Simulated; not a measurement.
A periodic model of amorphous Si₃₀N₄₀:

```xyz
70
Lattice="9.4941 0.0000 0.0000 0.0000 9.4941 0.0000 0.0000 0.0000 9.4941" Properties=species:S:1:pos:R:3 pbc="T T T"
Si     4.2065     7.8541     3.9467
Si     3.4414     4.1822     7.0446
Si     3.5842     8.9281     1.3351
Si     0.9188     3.6888     5.6539
Si     9.0716     7.8423     5.7185
Si     7.0134     1.3670     6.5572
Si     8.6194     5.0960     4.7058
Si     6.7249     7.9386     7.7576
Si     0.3991     3.2142     2.5809
Si     6.6462     6.2823     2.8297
Si     9.4521     1.0809     6.5419
Si     9.4276     7.4405     3.1322
Si     7.7170     4.7444     0.7120
Si     2.3010     6.9800     1.2265
Si     5.6484     5.5917     9.0816
Si     7.6847     1.9454     1.5835
Si     8.2484     5.4167     7.5772
Si     3.5490     6.7030     8.4279
Si     8.7376     7.2801     0.6049
Si     2.2226     6.3983     5.6751
Si     4.6841     0.4120     6.1931
Si     4.3616     1.6395     1.1813
Si     1.1579     1.3770     0.9709
Si     8.6544     0.8583     3.8137
Si     1.9513     8.7587     7.8154
Si     7.9904     0.6152     9.1076
Si     5.8764     9.4506     3.1474
Si     2.2401     1.6952     7.5895
Si     5.8484     2.8169     8.6155
Si     2.7950     3.8783     0.2935
N      2.8154     0.9643     1.4190
N      2.3669     4.6399     5.8469
N      4.4929     3.1144     0.3966
N      6.8758     4.3575     8.5358
N      0.5049     8.9281     6.6553
N      5.3860     7.2316     8.5801
N      3.2544     0.3607     7.1028
N      0.7501     7.6008     1.5463
N      7.8542     6.9478     6.7731
N      7.1367     1.0947     2.9727
N      0.4894     6.6014     4.7696
N      8.9663     0.9890     0.9038
N      6.2146     9.2887     6.7993
N      9.0146     4.5238     6.3525
N      8.3199     3.5416     1.7424
N      0.3605     4.0631     4.0443
N      8.2323     1.4749     5.3412
N      8.1357     6.8114     2.1643
N      0.5001     1.5729     3.0089
N      8.7767     5.7698     9.2215
N      2.9373     8.1085     9.4187
N      7.1146     5.3159     4.1239
N      1.2693     2.1242     6.2067
N      6.6459     1.7143     0.1814
N      5.4862     2.2356     6.9421
N      4.6588     0.1275     4.4615
N      8.2698     1.4968     7.7157
N      2.8790     5.6093     0.3785
N      8.8103     8.6665     4.1596
N      1.5181     3.1929     1.2080
N      3.2401     7.7128     2.4710
N      4.4205     5.1912     7.8691
N      6.1907     5.4496     1.2462
N      5.1155     0.1652     1.5968
N      1.3644     0.7746     8.7122
N      2.2096     7.0585     7.3333
N      3.6559     6.8861     5.0992
N      5.8256     7.7184     3.3141
N      2.6297     3.2322     8.1652
N      7.8400     8.4048     9.0814
```

Level of theory: PBE (plane waves to 420 eV, PAW).

The cell was made by melting and quenching with the CHGNet potential and then relaxed with DFT. N atoms were pushed apart under 1.9 Å during the dynamics, to hinder bonds among them. It is a model cell: composition and starting density were chosen by hand, and all elements were melted together. No dispersion term was used. Its density started from a set value of 2.72 and ended at 2.72 g/cm³. Cooling (nominally 1300 K/ps over its main leg) ran many orders faster than in experiment, which tends to leave more defects and strain. A cell of this size samples the disorder only roughly. The volume was held where the preparation left it, at a PBE pressure of 2.6 GPa. Stress components on the final sampling reach 5.9 GPa. The cell is metastable: after charging and discharging, a neutral geometry 0.73 eV lower was met.

Cut-offs for bonds: Si-Si 2.60 Å, Si-N 2.26 Å, N-N 1.70 Å. Two cations that share two anions don't count as bonded, nor two that share one unless they lie closer than Si-Si 2.38 Å.

Give the coordination numbers, mean bond lengths and angles.


The mean coordination of Si by anions comes out as 4.03 (2 with 3, 25 with 4, 3 with 5). The mean coordination of N comes out as 3.02 (2 with 2, 35 with 3, 3 with 4) and the mean Si-N bond comes out as 1.770 Å (spread 0.090 Å, 121 counted). The bond angle at Si is mean 108.9°, spread 16.6° and the bond angle at N is mean 114.9°, spread 19.5°.

Which atoms depart from the most common coordination of their element?

Si2 has 3 (N62 1.63 Å, N32 1.67 Å, N69 1.68 Å); Si18 has 5 (N66 1.77 Å, N51 1.83 Å, N62 1.83 Å, N36 1.92 Å, N58 1.93 Å); Si22 has 3 (N33 1.68 Å, N31 1.70 Å, N64 1.71 Å); Si23 has 5 (N42 1.73 Å, N31 1.77 Å, N65 1.86 Å, N60 1.87 Å, N49 2.15 Å); Si25 has 5 (N66 1.79 Å, N37 1.85 Å, N65 1.85 Å, N35 1.86 Å, N51 1.99 Å); N34 has 4 (Si15 1.82 Å, Si29 1.85 Å, Si13 1.91 Å, Si17 1.98 Å); N41 has 4 (Si5 1.81 Å, Si12 1.92 Å, Si20 1.97 Å, Si7 2.03 Å); N51 has 4 (Si3 1.75 Å, Si18 1.83 Å, Si14 1.84 Å, Si25 1.99 Å); N52 has 2 (Si7 1.63 Å, Si10 1.68 Å); N67 has 2 (Si1 1.60 Å, Si20 1.62 Å).

List the pairs of like atoms that count as bonded by the rules above.

There are none by these rules.
